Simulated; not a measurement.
## Cs2AgBiBr6: shear stress against shear

Cs2AgBiBr6 (Fm-3m, 33.242 Å³/atom and stress up to 0.01 GPa in the relaxed cell, cube axes along x, y and z) under an engineering shear γ in the xy plane. LDA in a plane-wave DFT program (PAW, default set), 420 eV, 5×5×5 Γ-centred mesh, Fermi-Dirac smearing 0.05 eV; ions are relaxed, or left where forces stay under 0.02 eV/Å, within the symmetry of each cell. Against the start cell, which lies near the measured one, the relaxed cell differs by -6.2 % in volume; the values below rest on it. Stress is positive for a compressed cell.

Here s stands for strain and y for shear stress.

| strain (%) | shear stress (GPa) |
|---|---|
| 0.00 | 0.00 |
| 1.60 | -0.12 |
| 2.40 | -0.19 |
| 3.20 | -0.25 |
| 4.00 | ? |

Problem. Fit y against s with a straight line, and predict the withheld value at s = 4.00.

Solution. Means: s 1.8000, y -0.140. About the means, the sum of products is -0.44000 and the sum of squares of s is 5.6000; the slope is their ratio. Least squares gives y = 0.001 - 0.0786·s. Residuals (row less fit): -0.001, 0.005, -0.002, 0.001; standard error 0.004 (degrees of freedom: 2). The slope gives the elastic constant C44 = 7.9 ± 0.2 GPa (± standard error of the fit, which holds the terms cut off). At the withheld row, y = 0.001 - 0.0786 × 4.0 = -0.313 GPa. The calculation gives -0.31 GPa, which the fit meets to the printed digits. The row lies outside the fitted rows, so this is an extrapolation. The scatter of the fitted rows lies at the last printed digit.

The primitive cell can neither tilt nor turn polar against its symmetry, as such crystals can under strain. The start is a measured cell from the literature; how it stands against other phases or cation orders wasn't checked. Spin-orbit coupling is left out, which can shift these values for the heavy elements here. Rows are the converged runs of the series near zero and its far end, less any whose ions stayed unrelaxed beside relaxed ones; series whose fitted rows scatter by over a few per cent of the range, as at a crossing or softening among them, aren't shown in this form. Most that stay on the fit to the last digits aren't either.
